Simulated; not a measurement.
Take TiAl (space group P4/mmm, No. 123; relaxed with 0.1 eV smearing) as the base.

```yaml
crystal:
  lattice:
    - [2.82407, 0.00000, 0.00000]
    - [0.00000, 2.82407, 0.00000]
    - [0.00000, 0.00000, 4.07475]
  atoms:
    - { symbol: Ti, position: [0.00000, 0.00000, 0.00000] }
    - { symbol: Al, position: [0.50000, 0.50000, 0.50000] }
```

Cartesian axes are those of the cell as printed.

The values are results of DFT with PBE, PAW potentials and a 420 eV plane-wave cutoff, scalar-relativistic without spin-orbit coupling, not measurements.

For the base:

| Property | Result |
|---|---|
| Pressure | 0.0 GPa |

Perturbation: tensile biaxial strain of 3.00 % in the plane normal to [001], as in epitaxy on a mismatched substrate; the out-of-plane cell vector and the atoms relax.

Q: Estimate the effect on the out-of-plane strain.

A: The out-of-plane strain is -3.34 %.

Q: Estimate the effect on the pressure.

A: The pressure (mean of the normal stresses, compression positive) goes from zero to -2.8 GPa.

Stability against distortions was not tested. The final runs are not spin-polarised.
